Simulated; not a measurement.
Step 19 of a relaxation of a melt-quenched model of amorphous Si42O42C21. It is a model cell: composition and starting density were chosen by hand, and all elements were melted together.

```
CELL_PARAMETERS angstrom
     11.55436     0.31626    -0.29076
      0.31626    11.72739     0.34972
     -0.29076     0.34972    11.64567
ATOMIC_POSITIONS crystal
  Si 0.73336 0.48379 0.27942
  Si 0.16142 0.37145 0.52721
  Si 0.97443 0.08416 0.04069
  Si 0.94376 0.23238 0.67779
  Si 0.68453 0.10898 0.72483
  Si 0.77962 0.00979 0.20138
  Si 0.05009 0.86577 0.95071
  Si 0.35709 0.01052 0.40496
  Si 0.04409 0.84747 0.51214
  Si 0.34949 0.41162 0.35170
  Si 0.40524 0.45825 0.14068
  Si 0.41600 0.53312 0.83604
  Si 0.91120 0.37167 0.13560
  Si 0.04330 0.56818 0.22119
  Si 0.16821 0.92205 0.75145
  Si 0.61498 0.51845 0.99853
  Si 0.56549 0.83378 0.21104
  Si 0.47756 0.26793 0.75808
  Si 0.63211 0.93593 0.90374
  Si 0.18088 0.71678 0.87190
  Si 0.68211 0.84675 0.38447
  Si 0.92727 0.36330 0.39027
  Si 0.90295 0.49263 0.75234
  Si 0.82302 0.15434 0.90821
  Si 0.52021 0.61913 0.35048
  Si 0.82742 0.68973 0.56097
  Si 0.77598 0.22093 0.43730
  Si 0.20419 0.22917 0.05659
  Si 0.50044 0.25478 0.36455
  Si 0.40820 0.78659 0.31816
  Si 0.27932 0.13746 0.62775
  Si 0.26121 0.62370 0.21236
  Si 0.01604 0.58693 0.88489
  Si 0.86625 0.78663 0.91298
  Si 0.44194 0.13296 0.98714
  Si 0.77390 0.40030 0.97322
  Si 0.71047 0.74528 0.11079
  Si 0.90593 0.99794 0.43056
  Si 0.53431 0.09127 0.20108
  Si 0.06710 0.45592 0.04267
  Si 0.84866 0.74981 0.28038
  Si 0.68455 0.89939 0.62772
  O  0.96094 0.36838 0.71540
  O  0.90730 0.65150 0.95711
  O  0.37772 0.21871 0.67583
  O  0.50115 0.19239 0.09863
  O  0.26191 0.04156 0.28976
  O  0.84394 0.56581 0.63679
  O  0.23795 0.04306 0.72347
  O  0.71061 0.06820 0.87145
  O  0.61286 0.88733 0.50153
  O  0.42476 0.58349 0.59326
  O  0.43357 0.33797 0.45610
  O  0.95435 0.74428 0.54965
  O  0.61070 0.94500 0.75182
  O  0.28607 0.75779 0.24695
  O  0.52211 0.44308 0.06818
  O  0.98124 0.69680 0.24963
  O  0.97398 0.11130 0.37579
  O  0.44585 0.39702 0.79812
  O  0.18322 0.23811 0.57304
  O  0.80597 0.45489 0.84443
  O  0.60262 0.22848 0.70168
  O  0.08072 0.96575 0.85019
  O  0.23132 0.42313 0.42262
  O  0.49165 0.18621 0.87198
  O  0.67082 0.61608 0.07446
  O  0.17691 0.36385 0.00967
  O  0.66903 0.09290 0.25089
  O  0.02797 0.39322 0.48523
  O  0.18402 0.46104 0.63302
  O  0.75235 0.26322 0.95724
  O  0.17536 0.63569 0.69831
  O  0.75400 0.77418 0.65038
  O  0.37886 0.87326 0.42157
  O  0.08446 0.16523 0.03147
  O  0.63396 0.24211 0.41711
  O  0.30064 0.16102 0.98057
  O  0.01875 0.94796 0.05914
  O  0.81140 0.35315 0.47323
  O  0.32592 0.06276 0.52469
  O  0.83141 0.18757 0.76528
  O  0.09163 0.89962 0.63517
  O  0.54101 0.57899 0.88082
  C  0.30466 0.57185 0.05802
  C  0.80518 0.08121 0.51882
  C  0.91091 0.46777 0.26331
  C  0.30105 0.60109 0.94196
  C  0.51364 0.98708 0.99774
  C  0.88557 0.11765 0.15691
  C  0.67740 0.60147 0.36348
  C  0.90418 0.21361 0.33417
  C  0.89549 0.22100 0.20650
  C  0.82328 0.90631 0.32782
  C  0.36336 0.56636 0.67469
  C  0.43994 0.11907 0.32686
  C  0.40606 0.53857 0.27821
  C  0.23358 0.55380 0.66268
  C  0.52815 0.96221 0.11610
  C  0.74626 0.03631 0.61071
  C  0.75454 0.69418 0.40849
  C  0.31865 0.13982 0.26530
  C  0.73405 0.83120 0.97396
  C  0.28119 0.23416 0.20000
  C  0.34905 0.33368 0.22071
```

The numbers are results of PBE, scalar-relativistic without spin-orbit coupling (plane waves to 420 eV, PAW), not measurements. Sampling: the zone centre alone; Fermi-Dirac width 0.02 eV; no spin polarisation.

Task: Predict the force on each atom.

Result: 
```csv
atom,Fx,Fy,Fz
Si1,-0.02,0.04,0.09
Si2,0.15,0.06,0.15
Si3,0.13,0.10,0.01
Si4,0.18,0.57,0.15
Si5,0.73,0.76,-0.07
Si6,0.01,0.05,-0.06
Si7,-0.09,0.20,0.06
Si8,0.26,0.17,-0.01
Si9,-0.02,0.04,-0.08
Si10,-0.07,0.17,0.58
Si11,0.00,0.01,0.19
Si12,-0.05,0.02,-0.14
Si13,-0.12,-0.10,0.21
Si14,-0.43,0.05,-0.02
Si15,-0.18,0.18,-0.13
Si16,-0.05,0.08,0.02
Si17,-0.02,-0.02,-0.01
Si18,0.03,-0.28,-0.09
Si19,-0.03,0.07,0.13
Si20,-0.09,-0.07,0.28
Si21,-0.03,0.00,0.10
Si22,0.12,0.00,0.16
Si23,-0.07,-0.27,-0.22
Si24,0.08,-0.07,0.08
Si25,-0.01,-0.15,-0.01
Si26,0.10,0.01,0.20
Si27,-0.42,0.08,-0.06
Si28,0.02,-0.18,0.00
Si29,-0.06,0.10,1.00
Si30,-0.01,0.04,-0.10
Si31,0.04,0.15,-0.05
Si32,0.02,0.11,-0.17
Si33,0.32,0.27,0.19
Si34,0.02,-0.03,0.15
Si35,0.03,-0.09,-0.25
Si36,0.04,0.04,-0.10
Si37,0.04,0.00,-0.02
Si38,0.04,0.00,-0.06
Si39,0.01,-0.08,0.15
Si40,0.18,-0.02,-0.02
Si41,0.14,-0.09,-0.13
Si42,-0.11,0.10,0.15
O43,-0.22,-0.61,-0.16
O44,-0.05,0.06,-0.15
O45,-0.03,-0.01,0.11
O46,0.02,-0.02,0.02
O47,-0.16,0.05,-0.01
O48,0.00,0.03,-0.07
O49,0.06,-0.14,-0.01
O50,-0.22,-0.21,0.04
O51,0.09,0.00,-0.12
O52,-0.37,-0.03,0.34
O53,0.50,-0.35,-0.95
O54,-0.05,0.00,0.05
O55,-0.13,-0.46,-0.20
O56,-0.07,-0.15,-0.02
O57,-0.11,0.02,-0.09
O58,0.02,0.06,0.09
O59,-0.03,0.10,-0.01
O60,-0.06,-0.01,-0.01
O61,-0.08,0.03,-0.03
O62,0.01,0.06,0.07
O63,-0.15,0.04,0.03
O64,0.01,-0.10,0.02
O65,-0.20,0.25,-0.27
O66,0.06,0.20,0.16
O67,0.02,0.03,0.07
O68,-0.04,0.10,0.09
O69,0.00,0.00,0.00
O70,-0.14,-0.10,-0.12
O71,0.12,-0.29,0.10
O72,0.04,-0.10,-0.08
O73,0.30,-0.52,-0.45
O74,0.05,-0.08,-0.03
O75,-0.07,-0.04,-0.03
O76,-0.03,-0.04,0.06
O77,-0.38,-0.03,-0.49
O78,0.00,0.08,0.02
O79,-0.04,-0.15,-0.23
O80,0.08,0.06,-0.05
O81,-0.23,-0.11,0.12
O82,-0.28,0.15,-0.08
O83,0.14,-0.07,0.12
O84,0.02,-0.09,0.10
C85,-0.05,0.14,-0.04
C86,0.07,0.07,0.07
C87,0.11,0.12,-0.08
C88,0.02,-0.04,0.07
C89,0.01,-0.08,0.05
C90,0.04,-0.06,0.03
C91,0.11,-0.02,0.01
C92,0.06,-0.12,-0.06
C93,0.01,0.06,0.04
C94,-0.04,-0.12,0.08
C95,0.50,0.14,-0.19
C96,-0.10,0.18,-0.36
C97,-0.02,0.00,0.07
C98,-0.52,0.51,0.08
C99,-0.09,0.01,0.02
C100,-0.15,-0.12,0.06
C101,-0.04,-0.05,-0.18
C102,0.34,-0.40,0.32
C103,0.10,0.05,-0.05
C104,-0.10,0.20,-0.24
C105,0.51,-0.13,0.12
```
(forces in eV/Å)
